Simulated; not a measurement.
Here is the system:

Host crystal: rock-salt TiN, a metal or without a clear band gap (PBE).

End structure of Hf on the 1x1 (100) surface of rock-salt TiN (cut with top plane N + Ti), one in a 2x1 cell, started at the site 'top N':

```xyz
17
Lattice="6.0060 0.0000 0.0000 0.0000 3.0030 0.0000 0.0000 0.0000 25.5000" Properties=species:S:1:pos:R:3 pbc="T T T"
N      0.0000     0.0000     9.5196
N      3.0030     0.0000     9.5196
Ti     1.5015     1.5015     9.6874
Ti     4.5045     1.5015     9.6874
N      1.5015     1.5015    11.6639
N      4.5045     1.5015    11.6639
Ti     0.0000     0.0000    11.7209
Ti     3.0030     0.0000    11.7209
N      0.0017     0.0000    13.8357
N      3.0013     0.0000    13.8357
Ti     1.5015     1.5015    13.8901
Ti     4.5045     1.5015    13.7599
N      1.5015     1.5015    15.9724
N      4.5045     1.5015    15.9610
Ti    -0.0742     0.0000    15.8871
Ti     3.0772     0.0000    15.8871
Hf     1.5015     1.5015    18.0333
```

Model: 17-atom slab, 6.5 Å thick at the start under the adsorbate (thin: gaps and levels are the slab's own), 5x10x1 mesh, Fermi-Dirac 0.1 eV, dipole correction, 8 atoms held, the rest relaxed; start symmetry kept, larger cells not searched; spin-polarised, no spin-orbit, no U, no dispersion correction. The starting moment vanished. At the end it is bonded to N + 4 Ti. In PBE it is, or lies within 0.03 eV of, the lowest of the starts that converged.

A negative adsorption energy means that the adsorbate is more stable on the surface than in its reference.

Problem. What is the computed work function of the top face (PBE run with an electronic-structure code)?

Solution. 3.20 eV

Problem. Estimate the change of the work function that PBE returns for this input.

Solution. 0.38 eV

Problem. Give the change of the step from the bottom to the top vacuum level, against the clean slab at the level PBE.

Solution. 0.31 eV

Problem. Estimate the adsorption energy against an atom of hcp Hf that PBE returns for this input.

Solution. 154 kJ/mol
